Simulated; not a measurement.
## How the band gap of Ga₂O₃ (C2/m, No. 12, 10 atoms in the cell; start COD 7249717) moves with the method

No measured value is used here.

| level (code) | value (eV) |
|---|---|
| PBE | ___ |
| PBEsol | 2.26 (indirect) |
| r²SCAN | 3.01 (indirect) |
| HSE06 | 4.17 (indirect) |
| PBE0 | 4.88 (indirect) |
| r²SCAN0 | ___ |

### Question
What belongs in the gaps?

### Answer

- PBE, value (eV): 2.36 (indirect)
- r²SCAN0, value (eV): 5.34 (indirect)

Computed values are for a static lattice. Levels without +SOC have no spin–orbit coupling; where heavier elements are present it shifts gaps, mostly down, and can invert bands.  Values are at the measured cell. Cutoffs and k meshes differ between the levels. The program's density-functional and Hartree–Fock values are scalar-relativistic unless marked +SOC, with PAW data made under PBE.
